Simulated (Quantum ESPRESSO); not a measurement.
Output of a Quantum ESPRESSO run (abridged):

```
     Message from routine setup:
     using ibrav=0 with symmetry is DISCOURAGED, use correct ibrav instead
     G-vector sticks info
     --------------------
     sticks:   dense  smooth     PW     G-vecs:    dense   smooth      PW
     Sum        1233     619    223                21267     7543    1617

     bravais-lattice index     =            0
     lattice parameter (alat)  =       9.4947  a.u.
     unit-cell volume          =     220.8081 (a.u.)^3
     number of atoms/cell      =            2
     number of atomic types    =            2
     number of electrons       =        27.00
     number of Kohn-Sham states=           18
     kinetic-energy cutoff     =      40.0000  Ry
     charge density cutoff     =     320.0000  Ry
     scf convergence threshold =      1.0E-10
     mixing beta               =       0.3000
     number of iterations used =            8  plain     mixing
     Exchange-correlation= SLA  PZ   NOGX NOGC
                           (   1   1   0   0   0   0   0)

     crystal axes: (cart. coord. in units of alat)
               a(1) = (   0.280562   0.161983   0.946069 )
               a(2) = (  -0.280562   0.161983   0.946069 )
               a(3) = (   0.000000  -0.323965   0.946069 )

     reciprocal axes: (cart. coord. in units 2 pi/alat)
               b(1) = (  1.782136  1.028917  0.352335 )
               b(2) = ( -1.782136  1.028917  0.352335 )
               b(3) = (  0.000000 -2.057833  0.352335 )

     ./pt_lda_v1.4.uspp.F.UPF
     Pseudo is Ultrasoft + core correction, Zval = 16.0
     Using radial grid of  985 points,  6 beta functions with:
     Q(r) pseudized with  8 coefficients,  rinner =    1.300   1.300   1.300
                                                       1.300   1.300

     ./au_lda_v1.uspp.F.UPF
     Pseudo is Ultrasoft + core correction, Zval = 11.0
     Using radial grid of  985 points,  7 beta functions with:
     Q(r) pseudized with  6 coefficients,  rinner =    1.900   1.900   1.900
                                                       1.900   1.900   1.900
                                                       1.900

     atomic species   valence    mass     pseudopotential
     Pt               16.00   195.08400     Pt( 1.00)
     Au               11.00   196.96660     Au( 1.00)

     12 Sym. Ops., with inversion, found

   Cartesian axes

     site n.     atom                  positions (alat units)
         1        Pt     tau(   1) = (   0.0000000   0.0000000   1.4191034  )
         2        Au     tau(   2) = (   0.0000000   0.0000000   0.0000000  )

     number of k points=   146  Fermi-Dirac smearing, width (Ry)=  0.0037

     Number of k-points >= 100: set verbosity='high' to print them.

     Dense  grid:    21267 G-vectors     FFT dimensions: (  60,  60,  60)

     Smooth grid:     7543 G-vectors     FFT dimensions: (  40,  40,  40)

     Initial potential from superposition of free atoms

     starting charge      26.4999, renormalised to      27.0000

     negative rho (up, down):  1.843E-01 0.000E+00

     Self-consistent Calculation

     iteration #  1     ecut=    40.00 Ry     beta= 0.30
     Davidson diagonalization with overlap
     ethr =  1.00E-02,  avg # of iterations =  3.6

     negative rho (up, down):  1.777E-01 0.000E+00

     total energy              =    -325.66350838 Ry
     estimated scf accuracy    <       0.71881839 Ry

     iteration #  2     ecut=    40.00 Ry     beta= 0.30
     Davidson diagonalization with overlap
     ethr =  2.66E-03,  avg # of iterations =  1.1

     negative rho (up, down):  1.756E-01 0.000E+00

     total energy              =    -325.68889756 Ry
     estimated scf accuracy    <       0.10890160 Ry

     iteration #  3     ecut=    40.00 Ry     beta= 0.30
     Davidson diagonalization with overlap
     ethr =  4.03E-04,  avg # of iterations =  2.7

     negative rho (up, down):  1.745E-01 0.000E+00

     total energy              =    -325.70929106 Ry
     estimated scf accuracy    <       0.04654396 Ry

   [... 8 blocks of this kind left out ...]

     iteration # 12     ecut=    40.00 Ry     beta= 0.30
     Davidson diagonalization with overlap
     ethr =  1.92E-11,  avg # of iterations =  2.0

     negative rho (up, down):  1.730E-01 0.000E+00

     total energy              =    -325.71397334 Ry
     estimated scf accuracy    <          1.0E-10 Ry

     iteration # 13     ecut=    40.00 Ry     beta= 0.30
     Davidson diagonalization with overlap
     ethr =  3.78E-13,  avg # of iterations =  2.9

     negative rho (up, down):  1.730E-01 0.000E+00

     End of self-consistent calculation

     Number of k-points >= 100: set verbosity='high' to print the bands.

     the Fermi energy is    17.6431 ev

!    total energy              =    -325.71397334 Ry
     estimated scf accuracy    <          1.7E-11 Ry
     smearing contrib. (-TS)   =      -0.00097563 Ry
     internal energy E=F+TS    =    -325.71299771 Ry

     The total energy is F=E-TS. E is the sum of the following terms:
     one-electron contribution =     -23.34992817 Ry
     hartree contribution      =      38.60021962 Ry
     xc contribution           =    -118.86212173 Ry
     ewald contribution        =    -222.10116742 Ry

     convergence has been achieved in  13 iterations

     negative rho (up, down):  1.730E-01 0.000E+00

     Forces acting on atoms (cartesian axes, Ry/au):

     atom    1 type  1   force =    -0.00000000    0.00000000    0.00000000
     atom    2 type  2   force =     0.00000000   -0.00000000   -0.00000000

     Total force =     0.000000     Total SCF correction =     0.000000

     negative rho (up, down):  1.730E-01 0.000E+00
          total   stress  (Ry/bohr**3)                   (kbar)     P=     -111.58
  -0.00070839  -0.00000000   0.00000000         -104.21       -0.00        0.00
   0.00000000  -0.00070839  -0.00000000            0.00     -104.21       -0.00
   0.00000000  -0.00000000  -0.00085874            0.00       -0.00     -126.32

   JOB DONE.
```

Write an input that gives this output.

Other spellings and defaults could give the same log, and not every line can be read from it. The input that was run (DFT, LDA (PZ), plane waves, GBRV 1.5 ultrasoft (LDA) pseudopotentials):

```fortran
&CONTROL
   calculation = 'scf',
   prefix = 'run',
   outdir = './tmp',
   pseudo_dir = './',
   tprnfor = .true.,
   tstress = .true.,
/
&SYSTEM
   ibrav = 0,
   nat = 2,
   ntyp = 2,
   ecutwfc = 40,
   ecutrho = 320,
   occupations = 'smearing',
   smearing = 'fermi-dirac',
   degauss = 0.0036749,
/
&ELECTRONS
   conv_thr = 1e-10,
   mixing_beta = 0.3,
/
ATOMIC_SPECIES
Pt   195.0840  pt_lda_v1.4.uspp.F.UPF
Au   196.9666  au_lda_v1.uspp.F.UPF
ATOMIC_POSITIONS {bohr}
Pt    0.000000000    0.000000000   13.473956083
Au    0.000000000    0.000000000    0.000000000
K_POINTS {automatic}
11 11 11  0 0 0
CELL_PARAMETERS {angstrom}
   1.409650167     0.813861903     4.753407000
  -1.409650167     0.813861903     4.753407000
   0.000000000    -1.627723807     4.753407000
```

The starting cell comes from a database of computed structures (which also holds hypothetical and non-ambient phases and stackings), without a prior relaxation at this level. Spin polarisation is off. With a pressure of about -11 GPa the cell is away from its equilibrium volume at this level.
